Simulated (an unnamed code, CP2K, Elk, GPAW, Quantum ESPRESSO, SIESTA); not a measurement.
**InSe (P-6m2, 8 atoms in the cell) computed with different codes at matched settings**

Self-consistent single point, at a second geometry (lattice scaled by 0.98). First geometry:

```yaml
crystal:
  lattice:
    - [4.04733, 0.00000, 0.00000]
    - [-2.02366, 3.50509, 0.00000]
    - [0.00000, 0.00000, 18.05206]
  atoms:
    - { symbol: In, position: [0.00000, 0.00000, 0.57739] }
    - { symbol: In, position: [0.00000, 0.00000, 0.42261] }
    - { symbol: In, position: [0.33333, 0.66667, 0.92261] }
    - { symbol: In, position: [0.33333, 0.66667, 0.07739] }
    - { symbol: Se, position: [0.66667, 0.33333, 0.85300] }
    - { symbol: Se, position: [0.66667, 0.33333, 0.14700] }
    - { symbol: Se, position: [0.33333, 0.66667, 0.64702] }
    - { symbol: Se, position: [0.33333, 0.66667, 0.35298] }
```

Shared settings, as the unnamed code writes them: kpoints.mp_grid.grid = 5 5 1; scf.occupations.method = fermi_dirac; scf.occupations.width = 0.01 eV. Potentials and cutoffs stand in the table.

| code | model | ΔF from the first geometry (meV/atom) | pressure (GPa) | largest force (eV/Å) | gap on the mesh (eV) | cutoff |
|---|---|---|---|---|---|---|
| Quantum ESPRESSO | LDA (PZ), GBRV 1.5 ultrasoft (LDA) pseudopotentials | -10.9 | 0.02 | 0.334 | 0.634 | 40 Ry |
| Elk | LDA (PW92), all-electron FP-LAPW, Elk's shipped species files, default APW+lo basis | – | – | – | 0.638 | rgkmax 7 |
| SIESTA | LDA PW92, numerical atomic orbitals DZP, PseudoDojo LDA standard norm-conserving potentials (rewritten from UPF to PSML) | 2.0 | 1.76 | 0.728 | 0.662 | grid 300 Ry |
| unnamed code | LDA (PW92), PAW files made with PBE | -10.7 | 0.55 | 0.326 | 0.653 | 420 eV |
| CP2K | LDA (Pade form), GPW, DZVP-MOLOPT-SR-GTH basis, GTH-PADE potentials (GTH_POTENTIALS) | -5.0 | 1.13 | 0.434 | 0.632 | grid 500 Ry |
| GPAW | LDA (Perdew-Wang 92), GPAW PAW datasets LDA (gpaw-data 1.0.1) | -12.9 | 0.22 | 0.305 | 0.645 | 550 eV |

For Quantum ESPRESSO (by 0.5 GPa) the energy change implies a higher mean pressure, against the two pressures, than for the other programs: a sign of finite-basis (Pulay) stress.

Size of the force on each atom (eV/Å): Sizes of forces hide their directions.

```tsv
code	In1	In2	In3	In4	Se5	Se6	Se7	Se8
Quantum ESPRESSO	0.235	0.235	0.238	0.238	0.334	0.334	0.333	0.333
SIESTA	0.594	0.594	0.591	0.591	0.721	0.721	0.728	0.728
unnamed code	0.217	0.217	0.220	0.220	0.326	0.326	0.325	0.325
CP2K	0.281	0.281	0.283	0.283	0.433	0.433	0.434	0.434
GPAW	0.243	0.243	0.246	0.246	0.305	0.305	0.305	0.305
```

A dash marks a value that a program does not give, or that is left out as unsure.

Gaps are read on the mesh.

The spread over the programs that give each value: ΔF from the first geometry within 14.9 meV/atom; pressure within 1.74 GPa; largest force within 0.423 eV/Å; gap on the mesh within 0.030 eV.

SIESTA and CP2K use small atom-centred bases, whose incompleteness enters pressures, forces and empty levels differently from a plane-wave cutoff. Elk treats all electrons, but the usual bases taken here (sphere radii, linearisation, local orbitals, empty states) were not tested for convergence, so the values are no reference for the others. The unnamed code's pressure is given at a fixed set of plane waves, as the other plane-wave codes print theirs. The same LDA comes in different parametrisations, which differ slightly. In the pressure, SIESTA (by 1.54) lies more than 1 GPa from the median of the plane-wave programs. In the force vectors, SIESTA (by 0.403) and CP2K (by 0.109) lie more than 0.08 eV/Å from the median of the plane-wave programs.

The starting cell comes from a database of computed structures (which also holds hypothetical and non-ambient phases and stackings), without a prior relaxation at this level. For this run, on top of that: lattice scaled by 0.98.

Keys are those of the unnamed code.
